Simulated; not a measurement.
Starting geometry of a relaxation of a model of amorphous In9Ga9Zn9O39W, as a machine-learned potential (CHGNet) left it. It is a model cell: composition and starting density were chosen by hand, and all elements were melted together.

```xyz
67
Lattice="9.4755 0.0000 0.0000 0.0000 9.4755 0.0000 0.0000 0.0000 9.4755" Properties=species:S:1:pos:R:3 pbc="T T T"
In     7.1990     9.2003     8.4856
In     6.3259     5.8986     0.4134
In     9.3932     4.8127     2.9089
In     6.3027     3.8548     3.5727
In     2.2132     4.7295     8.5870
In     6.4669     0.7328     5.0494
In     1.9560     6.7438     5.8569
In     4.9135     7.1192     3.9012
In     3.1314     5.1370     2.2697
Ga     8.1434     2.0765     1.1453
Ga     2.3936     1.6648     0.7331
Ga     3.7797     1.5243     3.5646
Ga     3.8017     7.6888     8.7592
Ga     9.0552     2.2912     4.7962
Ga     2.6212     3.5123     5.1493
Ga     4.9519     3.0115     0.2585
Ga     8.8531     5.7310     7.4647
Ga     0.3113     2.1623     8.1644
Zn     2.1374     0.3535     6.5150
Zn     8.1054     8.7933     2.8133
Zn     4.2162     1.5308     7.4176
Zn     9.1007     8.9083     5.8791
Zn     2.1175     8.6510     3.1818
Zn     7.0396     3.2039     7.3735
Zn     4.9393     5.1472     6.9711
Zn     7.5002     6.5549     5.1727
Zn     5.3154     9.4190     1.5697
O      3.1859     8.1337     7.0861
O      4.1777     9.0261     3.1783
O      7.9285     7.8158     6.9753
O      5.6578     5.5733     5.2355
O      8.4942     0.5629     4.3211
O      7.8356     1.9134     8.6508
O      0.2581     1.4021     6.4478
O      8.3591     6.5660     0.6223
O      3.2859     1.7495     5.4670
O      9.3835     5.9944     5.6692
O      4.3455     1.2728     0.4902
O      5.0780     3.2732     7.8723
O      2.8129     6.5863     3.8636
O      0.5251     2.1390     0.5724
O      4.1388     5.8191     8.6837
O      5.6254     1.7895     3.4343
O      0.9279     3.5379     4.3821
O      2.3227     1.5288     8.2153
O      1.4035     8.6395     5.1161
O      7.1167     5.1891     7.9286
O      2.8564     4.8297     6.4256
O      3.1484     3.5873     0.6887
O      6.7275     8.1877     4.1866
O      0.9695     6.5260     8.2588
O      9.4038     8.9323     9.1157
O      2.2549     1.2045     2.5474
O      7.2851     0.3627     1.3262
O      5.8174     0.5025     6.9957
O      5.0029     6.0478     2.0625
O      0.3889     8.0661     2.3287
O      8.3500     2.9178     2.8033
O      7.3252     2.8879     5.4290
O      3.7730     3.6501     3.6570
O      6.3864     3.7230     1.1413
O      5.5718     8.0504     9.4219
O      0.3510     4.0316     7.8818
O      1.2251     5.4908     1.3889
O      2.4467     7.9096     0.5898
O      7.5646     5.5672     3.3699
W      0.5430     7.4797     0.5091
```

Calculation: PBE, scalar-relativistic without spin-orbit coupling (plane waves to 420 eV, PAW). Sampling: the zone centre alone; Fermi-Dirac width 0.02 eV; no spin polarisation. The cell may change its volume, not its shape.

Neighbours within In-In 3.12 Å, In-Ga 2.90 Å, In-Zn 2.90 Å, In-O 2.86 Å, In-W 3.08 Å, Ga-Ga 2.68 Å, Ga-Zn 2.68 Å, Ga-O 2.56 Å, Ga-W 2.86 Å, Zn-Zn 2.68 Å, Zn-O 2.56 Å, Zn-W 2.86 Å, O-O 1.58 Å, O-W 2.51 Å, W-W 3.04 Å count as bonded. Two cations that share two anions don't count as bonded, nor two that share one unless they lie closer than In-In 3.04 Å, In-Ga 2.82 Å, In-Zn 2.82 Å, In-W 3.00 Å, Ga-Ga 2.61 Å, Ga-Zn 2.61 Å, Ga-W 2.78 Å, Zn-Zn 2.61 Å, Zn-W 2.78 Å, W-W 2.95 Å.

Task: What does the relaxation do?

Result: The energy falls by 4 meV/atom in 9 steps, and the largest force component goes from 0.76 to 0.022 eV/Å. Self-consistency was reached. The volume changes by -0.2 %, to 849.4 Å³ (the energy change holds a step of up to some meV/atom where a fresh plane-wave basis is taken at the new cell). Stress components of up to 1.9 GPa stay. Mean coordination at one set of cut-offs (metal atoms count anions alone where O, N, F or Cl are present): In 5.56 to 5.67, Ga 4.67 to 4.67, Zn 4.44 to 4.56, O 3.54 to 3.59, W 6.00 to 6.00.

Task: How do the atoms move (Å, apart from the cell's own change and a common shift)?

Result: 
```csv
atom,dx,dy,dz
O56,0.10,-0.16,0.10
In3,0.02,-0.16,-0.15
O66,0.12,-0.01,-0.04
Zn26,0.09,0.01,-0.06
Ga10,-0.10,0.02,-0.04
O55,-0.09,-0.04,-0.05
O61,0.05,-0.06,-0.07
O35,0.03,0.07,-0.07
O52,0.09,0.04,-0.03
O30,0.00,0.09,0.03
O65,0.01,-0.08,-0.03
O60,-0.09,0.01,0.00
Ga17,0.03,-0.06,0.06
O43,-0.01,0.08,0.04
In4,0.02,0.07,0.05
O41,-0.06,0.03,0.04
O37,-0.01,0.01,0.08
O45,-0.04,0.05,0.04
O58,-0.06,-0.05,0.01
In1,-0.07,0.01,-0.02
Ga12,-0.02,0.07,0.02
Zn20,0.04,0.06,-0.01
Ga15,-0.06,0.03,0.03
O31,0.06,0.03,-0.01
W67,0.02,0.06,-0.02
O33,-0.03,-0.04,-0.04
O29,0.03,0.02,0.05
O50,0.03,-0.02,-0.05
O39,-0.04,-0.01,-0.05
O36,-0.06,0.02,0.00
O44,-0.05,0.02,0.02
O62,-0.01,-0.02,0.06
Ga11,-0.03,0.05,0.01
O57,0.03,0.04,-0.04
O42,0.05,-0.02,0.00
Ga13,0.03,-0.03,-0.03
O51,0.03,-0.03,0.03
O63,0.01,-0.05,0.00
In6,-0.03,-0.03,-0.02
Ga18,-0.02,-0.04,0.02
O64,0.04,-0.02,0.02
Ga14,-0.03,0.01,0.03
O40,0.02,0.03,0.02
Zn23,0.01,0.01,0.04
O38,0.01,-0.02,-0.03
O59,0.00,0.00,0.04
Zn27,-0.01,0.02,0.03
Zn22,-0.01,0.03,0.03
Ga16,-0.01,-0.01,-0.04
In2,0.03,-0.02,0.01
Zn25,0.02,0.01,-0.03
O54,-0.02,-0.02,-0.03
In9,0.01,0.03,0.01
O48,0.00,0.02,0.03
In7,-0.03,0.01,0.02
Zn21,-0.03,-0.01,0.00
O46,-0.03,0.00,-0.01
Zn24,-0.03,0.01,0.00
O47,0.01,-0.02,0.02
O32,-0.02,0.02,0.01
O53,0.02,-0.02,-0.01
O28,0.01,0.01,-0.02
In8,0.02,0.01,0.01
In5,0.00,-0.02,0.01
Zn19,-0.02,0.00,-0.01
O49,0.02,0.01,0.00
O34,-0.01,-0.01,0.01
```
